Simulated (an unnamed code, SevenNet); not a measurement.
**Ladder of methods for the enthalpy of formation of B20 (FeSi-type) CoSi**

Reference value: -0.511 ± 0.01 eV/atom (measured, 298 K, copied from a table, unchecked, not corrected to a static lattice; as tabulated in Wang et al. (2021), doi:10.1038/s41598-021-94550-5).

Problem. Which of these levels comes closest to the reference?
A) HSE06 (unnamed code)
B) PBE0 (unnamed code)
C) r²SCAN (unnamed code)
D) SevenNet-0 (SevenNet)

Solution. C, r²SCAN (unnamed code)

```csv
level (code),value (eV/atom),difference (eV/atom)
SevenNet-0 (SevenNet),-0.634,-0.123
r²SCAN (unnamed code),-0.493,+0.018
HSE06 (unnamed code),-0.372,+0.139
PBE0 (unnamed code),-0.393,+0.118
```

The best agreement in this table is that of r²SCAN (+0.018 eV/atom). Farthest off: SevenNet-0 (-0.123 eV/atom), HSE06 (+0.139 eV/atom). Within 0.2 eV/atom: SevenNet-0, r²SCAN, HSE06, PBE0. The least costly first-principles kind among them: DFT without exact exchange (r²SCAN).

The reference has no zero-point or thermal correction, while the calculations are for a static lattice, so the differences are not the levels' errors alone.  HSE06, PBE0: the run of CoSi has no spin polarisation, so it can have missed a magnetic state. Their reference, ferromagnetic hcp cobalt, relaxed to a strangely long and soft cell (c = 4.45 Å in HSE06 and 4.42 Å in PBE0, against 4.02 Å in r²SCAN; bulk moduli of 69 and 62 GPa, against 224 GPa). It may be in a wrong electronic state, so these two enthalpies are doubtful and don't show how well hybrids do for CoSi. Each level is taken at its own relaxed cell. Cutoffs and k meshes differ between the levels. The unnamed code's density-functional and Hartree–Fock values are scalar-relativistic unless marked +SOC, with PAW data made under PBE.

Machine-learned potentials (SevenNet-0) are trained on DFT data, which may include these solids.

Differences are worked out from the printed values.
